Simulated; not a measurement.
The parent structure is SnSe$_{2}$ in the CdI2 type structure (space group P-3m1, No. 164; a = 3.794 Å, c = 5.744 Å; layered, stacked along the Cartesian z axis). Axes: x lies along a and z along c of the hexagonal cell.

Method: Kohn–Sham DFT with the PBEsol-D3(BJ) functional, run with PAW and 420 eV plane waves, scalar-relativistic without spin-orbit coupling.

It is then changed as follows: every lattice vector is shortened by 2.50 %, atoms relaxed at fixed cell.

Question: Predict the stress tensor and what it implies for the stiffness.

Answer: Stress of the strained cell less that of the base (GPa, compression positive):
```
    5.2     0.0     0.0
    0.0     5.2     0.0
    0.0     0.0     3.2
```

Then B = −ΔP/(ΔV/V₀) with ΔV/V₀ = -0.0731 gives secant stiffness values (nonlinear terms included at this strain): B (at held cell shape, above the free-shape value) ≈ 62 GPa.

As a check, the harmonic strain energy −½ V₀ Δσ:ε is 25 meV/atom; the computed energy rise is 23 meV/atom.

The mesh was chosen for an insulator and is coarse for the gapless case. Stability against distortions was not tested. The final runs are not spin-polarised.
